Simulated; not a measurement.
Adsorption energy and surface dipole of H on the 1x1 (101) (indexed on the two-atom tetragonal cell) surface of TiAl (cut with top plane Al + Ti), one in a 2x1 cell, started at the site 'bridge Ti-Ti (span 2.8 Å)', worked from the runs' numbers; total energies count from the potentials' own zero.

All values below come from RPBE, at the PBE geometry (plane waves to 420 eV, PAW).

Model: 17-atom slab, 7.1 Å thick at the start under the adsorbate (thin: gaps and levels are the slab's own), 5x6x1 mesh, Fermi-Dirac 0.1 eV, dipole correction, single point; on the structure that PBE left under its start's symmetry; no spin, no spin-orbit, no U, no dispersion correction. At the end it is bonded to Al + 2 Ti. In PBE it is, or lies within 0.03 eV of, the lowest of the starts that converged.

```tsv
quantity	value
slab with the adsorbate	-24373.492 eV
clean slab, same cell and mesh	-24356.667 eV
reference, ½ H2(g)	-16.036 eV
area of the cell	27.99 Å²
change of the step from the bottom to the top vacuum level	0.010 eV
```

**Question.** What is the adsorption energy against this reference?

**Answer.** E(slab + adsorbate) − E(slab) − E(reference) = -0.79 eV, so in this state the adsorbate is more stable than in the reference, at a coverage of 3.57 a nm².
